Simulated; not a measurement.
**Sb, pressure series**

Consider Sb in the A7 type structure (space group R-3m, No. 166; a = 4.268 Å, c = 10.718 Å (hexagonal axes)).

Cell and atoms are relaxed at each pressure.

Level of theory: PBEsol-D3(BJ), PAW, 420 eV (without spin-orbit coupling).

Notes on the quantities. enthalpy: H = E + PV relative to the base's energy.

```
change                  enthalpy  volume per atom
----------------  --------------  ---------------
base                           –         28.19 Å³
pressure −2 GPa    -0.36 eV/atom         29.45 Å³
pressure −1 GPa    -0.18 eV/atom         28.77 Å³
pressure 3 GPa     +0.51 eV/atom         26.54 Å³
pressure 7 GPa     +1.16 eV/atom         25.32 Å³
pressure 15 GPa    +2.38 eV/atom         23.62 Å³
pressure 30 GPa    +4.48 eV/atom         21.52 Å³
pressure 50 GPa    +6.51 eV/atom         18.06 Å³
pressure 75 GPa    +9.21 eV/atom         16.71 Å³
pressure 100 GPa  +11.74 eV/atom         15.72 Å³
```

At 7 GPa the A7 distortion is gone and the cell is simple cubic; at 15 and 30 GPa it is a slightly rhombohedral form of simple cubic, and from 50 GPa on it is body-centred cubic. Load acts through the strain it causes; cell and atoms are relaxed under it. Stability against distortions was not tested. Other high-pressure phases were not computed. Along this pressure series the large jump in structure, with a drop in volume, lies between 30 GPa and 50 GPa.
